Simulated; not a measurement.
Cost and result by functional for the adsorption energy of SiH3 on the 1x1 (100) surface of rock-salt TiN (cut with top plane N + Ti), one in a 2x2 cell, started at the site 'top N', in the program (plane waves, PAW). Single points on the PBE structure, on one kind of machine; costs are rough ratios of the slab run's core time (references not counted) to the cheapest single point. r2SCAN's cost holds its higher cutoff (500 against 420 eV). Differences are taken against r2SCAN for comparison alone: no measured value is at hand, so the table doesn't rank accuracy.

Host crystal: rock-salt TiN, a metal or without a clear band gap (PBE).

Model: 36-atom slab, 6.5 Å thick at the start under the adsorbate (thin: gaps and levels are the slab's own), 5x5x1 mesh, Fermi-Dirac 0.1 eV, dipole correction, 16 atoms held, the rest relaxed; held to the start's symmetry, so lower structures may exist; spin-polarised, no spin-orbit, no U, no dispersion correction. The starting moment vanished. At the end it is bonded to N + 2 Ti. In PBE it is, or lies within 0.03 eV of, the lowest of the starts that converged. These notes are the PBE run's. r2SCAN: The program's check for a lower electronic state was not made. Adsorption energies are against SiH4(g) − ½ H2(g). A negative adsorption energy means that the adsorbate is more stable on the surface than in its reference.

| functional | relative cost | adsorption energy (eV) | less r2SCAN (eV) |
|---|---|---|---|
| RPBE | 1 | 0.46 | 0.41 |
| r2SCAN | 2 | 0.06 | 0.00 |
| PBE (the relaxed run's value) | – | 0.19 | 0.13 |

The values span 0.41 eV, while the single points' costs differ by a factor of roughly 2. Differences are of unrounded values.

The program is a code for electronic structure.
